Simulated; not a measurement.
What Te on a O site, symmetric start does to HfO2

The reference is a 24-atom supercell of HfO₂ in the fluorite structure (space group Fm-3m, No. 225; a = 5.044 Å) at its relaxed geometry.

One thing is altered: one O atom is replaced by Te, atoms relaxed at fixed cell.

Method: Kohn–Sham DFT with the PBEsol functional, run with PAW and 420 eV plane waves, no spin-orbit coupling. Γ-centred 4×4×4 mesh, Fermi–Dirac width 0.01 eV.

```json
[
 {"quantity": "pressure", "base": "0.0 GPa", "changed": "31.7 GPa", "shift": "+31.7 GPa"},
 {"quantity": "gap of the supercell", "base": "3.69 eV", "changed": "2.12 eV", "shift": "-1.57 eV"},
 {"quantity": "total moment of the cell", "base": "–", "changed": "0.0 μB", "shift": "–"},
 {"quantity": "mean distance from the defect site to its nearest host atoms", "base": "2.18 Å", "changed": "2.41 Å", "shift": "+0.23 Å"}
]
```

The cell is small, so the values are those of an ordered compound at a high defect concentration; dilute-limit values will differ. The defect started on the symmetric site and kept its symmetry, so it may sit on a saddle. With Hf and Te present, leaving out spin-orbit coupling can change the band edges. Seeded moments were not kept for Te on a O site. The defect cell is spin-polarised and ends with 0.0 μB. This is not the structure that HfO2 has at room temperature and ambient pressure.
